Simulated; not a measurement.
ZnS (I-4m2), PBEsol with spin-orbit coupling, rigid bands run with an electronic-structure code: Condition of this run: biaxial stress xx = yy = 2 GPa (compression positive) (the target of the relaxation). band gap 2.08 eV, N_c = 1.86e18 cm⁻³ and N_v = 2.50e19 cm⁻³ at 300 K, conductivity masses along y (a = (0.00, 2.62, 2.74) Å; b = (2.62, 0.00, 2.74) Å; c = (2.62, 2.62, 0.00) Å) of 0.182 mₑ (electrons) and 0.620 mₑ (holes). Take k_BT = 0.02585 eV.

Q: Find the intrinsic carrier density and the intrinsic Fermi level.

A: n_i = √(N_c N_v) exp(−E_g/2k_BT) = 6.82e18 × exp(−40.23) = 2.3e1 cm⁻³. The level lies (k_BT/2) ln(N_v/N_c) = 34 meV from mid-gap (positive towards the conduction band). Each 0.1 eV added to the gap lowers n_i by a factor of 6.9.

Q: What thermal injection velocity √(2k_BT/πm) limits a ballistic channel along the direction named?

A: 1.26e7 cm/s for electrons and 6.83e6 cm/s for holes, a ratio of √(m_h/m_e) = 1.85, for dilute carriers.

Rigid, parabolic bands with the computed gap; masses take one relaxation time for all states.
